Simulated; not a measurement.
The parent structure is BiOF (space group P4/nmm, No. 129; a = 3.737 Å, c = 6.163 Å).

Calculations: PBEsol (plane waves to 420 eV, PAW, no spin-orbit coupling).

One change was made to it. Results:

```csv
quantity,base,after
density,9.42 g/cm³,9.48 g/cm³
shortest interatomic distance,2.273 Å,2.270 Å
electron mass,"0.89 mₑ along k, 0.41 mₑ across (at Z)","0.88 mₑ along k, 0.41 mₑ across (at Z)"
band gap,3.17 eV,3.19 eV
```

Q: Name the change that was made.
(A) pressure 0.7 GPa
(B) pressure 3 GPa
(C) pressure 1.5 GPa

A: A, pressure 0.7 GPa. For comparison, the electron mass in the other runs: pressure 1.5 GPa gives 0.87 mₑ along k, 0.41 mₑ across (at Z); pressure 3 GPa gives 0.86 mₑ along k, 0.41 mₑ across (at Z).

With Bi present, leaving out spin-orbit coupling can change the band edges. Load acts through the strain it causes; cell and atoms are relaxed under it. Effective masses come from finite differences of ±0.01 Å⁻¹. Along k means along the line from Γ to the band edge. No phonon test of stability was made.

The program is an electronic-structure code.
